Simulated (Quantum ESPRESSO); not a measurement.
Worked example: self-consistent single point of K2Se (Fm-3m, 3 atoms in the cell) in Quantum ESPRESSO.

Method: LDA (PZ), GBRV 1.5 ultrasoft (LDA) pseudopotentials (plane waves; Quantum ESPRESSO).

The change in words: lattice scaled by 0.98. Reference geometry:
```
CELL_PARAMETERS angstrom
      0.00000     3.83595     3.83595
      3.83595     0.00000     3.83595
      3.83595     3.83595     0.00000
ATOMIC_POSITIONS crystal
  K  0.25000 0.25000 0.25000
  K  0.75000 0.75000 0.75000
  Se 0.00000 0.00000 0.00000
```

Reference input (self-consistent single point, DFT, LDA (PZ), plane waves, GBRV 1.5 ultrasoft (LDA) pseudopotentials): ecutwfc = 40 Ry; ecutrho = 200 Ry; occupations = fixed; potentials = {K: k_lda_v1.4.uspp.F.UPF, Se: se_lda_v1.uspp.F.UPF}; K_POINTS = automatic 8 8 8 0 0 0; nbnd = 16; conv_thr = 1e-10 Ry; mixing_beta = 0.3. This run's input differs from it in these lines:

```diff
@@ -32,5 +32,5 @@
 CELL_PARAMETERS {bohr}
-   0.000000000     7.248904376     7.248904376
-   7.248904376     0.000000000     7.248904376
-   7.248904376     7.248904376     0.000000000
+   0.000000000     7.103926478     7.103926478
+   7.103926478     0.000000000     7.103926478
+   7.103926478     7.103926478     0.000000000
```

Log, with long lists cut:

```
     Self-consistent Calculation

     iteration #  1     ecut=    40.00 Ry     beta= 0.30

---- Real-time Memory Report at c_bands before calling an iterative solver
           153 MiB given to the printing process from OS
            50 MiB allocation reported by mallinfo(arena+hblkhd)
------------------

     total energy              =    -157.29234715 Ry
     estimated scf accuracy    <       0.48014446 Ry

     iteration #  2     ecut=    40.00 Ry     beta= 0.30

---- Real-time Memory Report at c_bands before calling an iterative solver
           188 MiB given to the printing process from OS
   [... lines left out ...]

---- Real-time Memory Report at c_bands before calling an iterative solver
           194 MiB given to the printing process from OS
            69 MiB allocation reported by mallinfo(arena+hblkhd)
------------------

     total energy              =    -157.36207905 Ry
     estimated scf accuracy    <          9.4E-10 Ry

     iteration # 27     ecut=    40.00 Ry     beta= 0.30

---- Real-time Memory Report at c_bands before calling an iterative solver
           194 MiB given to the printing process from OS
            69 MiB allocation reported by mallinfo(arena+hblkhd)
------------------
     End of self-consistent calculation

     highest occupied, lowest unoccupied level (ev):     2.4362    4.4548

!    total energy              =    -157.36207905 Ry
     estimated scf accuracy    <          5.9E-11 Ry

     convergence has been achieved in  27 iterations

     Forces acting on atoms (cartesian axes, Ry/au):

     atom    1 type  1   force =    -0.00000000   -0.00000000   -0.00000000
   [... zero for the other atoms too ...]

     Total force =     0.000000     Total SCF correction =     0.000000

          total   stress  (Ry/bohr**3)                   (kbar)     P=      -12.84
  -0.00008729   0.00000000   0.00000000          -12.84        0.00        0.00
   0.00000000  -0.00008729   0.00000000            0.00      -12.84        0.00
   0.00000000   0.00000000  -0.00008729            0.00        0.00      -12.84

   JOB DONE.
```

The run converged in 27 iterations. Against the reference run the free energy falls by 13.8 meV/atom, the pressure goes from -2.20 to -1.28 GPa and the gap on the mesh goes from 1.898 to 2.019 eV. The energy falls by clearly less than these pressures imply over this change of volume, a sign that the plane-wave basis and grids aren't converged for both, so the pressures are rough. The full log also holds: “c_bands:  3 eigenvalues not converged”. The full log also holds: “c_bands:  4 eigenvalues not converged”.

The starting cell comes from a database of computed structures (which also holds hypothetical and non-ambient phases and stackings), without a prior relaxation at this level. For this run, on top of that: lattice scaled by 0.98.

Cost on one core of a shared machine: roughly 60 s.
